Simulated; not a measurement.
Magnetic orders in Mn3N2

The parent structure is a hypothetical trigonal form of Mn3N2 (space group P-3m1, No. 164; ferrimagnetic), not the known tetragonal one.

```yaml
crystal:
  lattice:
    - [2.83504, 0.00000, 0.00000]
    - [-1.41752, 2.45521, 0.00000]
    - [0.00000, 0.00000, 6.33204]
  atoms:
    - { symbol: Mn, position: [0.66667, 0.33333, 0.33886] }
    - { symbol: Mn, position: [0.33333, 0.66667, 0.66114] }
    - { symbol: Mn, position: [0.00000, 0.00000, 0.00000] }
    - { symbol: N, position: [0.66667, 0.33333, 0.80541] }
    - { symbol: N, position: [0.33333, 0.66667, 0.19459] }
```

Each order is relaxed in cell and atoms; arrows give the starting signs on the magnetic atoms.

The values are results of PBEsol (PAW; 420 eV plane waves; scalar-relativistic without spin-orbit coupling), not measurements.

Notes on the quantities. energy relative to the base: σ→0; to 0.01 eV only: unlike meshes or grids.

```csv
case,shortest interatomic distance,energy relative to the base
base,1.874 Å,0.00 eV/atom
"↑↓↓↑↓↑ start, q = (0, 0, 1/2), 10 atoms",1.914 Å,-0.01 eV/atom
non-magnetic,___,___
"↑↑↑↓↓↓ start, q = (0, 0, 1/2), 10 atoms",1.874 Å,0.00 eV/atom
```

### Question
Complete the table.

### Answer

- non-magnetic, shortest interatomic distance: 1.818 Å
- non-magnetic, energy relative to the base: +0.07 eV/atom

Other magnetic orders, which the real material may have, were not ruled out. No phonon test of stability was made. The base started with all moments parallel and ended ferrimagnetic, with two Mn moments of 1.0 μB against one of 2.2 μB. The ↑↑↑↓↓↓ start did not keep its order: it fell into this same ferrimagnetic state in the 5-atom cell, so its row repeats the base and says nothing of the order it was set to. The ↑↓↓↑↓↑ start ended with no net moment. The base started in C2/m and relaxed to P-3m1 at this level. Spin-polarised in the final run: ↑↓↓↑↓↑ start, q = (0, 0, 1/2), 10 atoms, base and ↑↑↑↓↓↓ start, q = (0, 0, 1/2), 10 atoms; the other runs are not.
